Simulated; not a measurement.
# CrCuO2, response to strain

Base system: CrCuO$_{2}$ (space group R-3m, No. 166; a = 3.013 Å, c = 17.112 Å (hexagonal axes); ferromagnetic). Axes: x lies along a and z along c of the hexagonal cell.

Strains are applied to the cell and any free atomic positions relax; under biaxial strain the out-of-plane vector relaxes too; under stress the whole cell relaxes.

Computed with Kohn–Sham DFT with the PBE functional, run with PAW and 420 eV plane waves, without spin-orbit coupling.

Candidates:
(a) tensor shear ε_xy = −0.82 %
(b) biaxial strain −2.73 %, plane normal [001], relaxed out of plane
(c) uniaxial stress, 0.5 GPa tension along x

Notes on the quantities. energy relative to the base: free energy F.

Problem. Order them by energy relative to the base, highest first.

Solution. (b) biaxial strain −2.73 %, plane normal [001], relaxed out of plane (+13 meV/atom), (a) tensor shear ε_xy = −0.82 % (+0.8 meV/atom), (c) uniaxial stress, 0.5 GPa tension along x (0.0 meV/atom)

Beyond what the load breaks, stability against distortions was not tested. No Hubbard U is applied and the magnetic state is the run's own (CrCuO2 ferromagnetic); small cells can't hold the antiferromagnetic order that many such compounds have, so gaps and moments can be off.
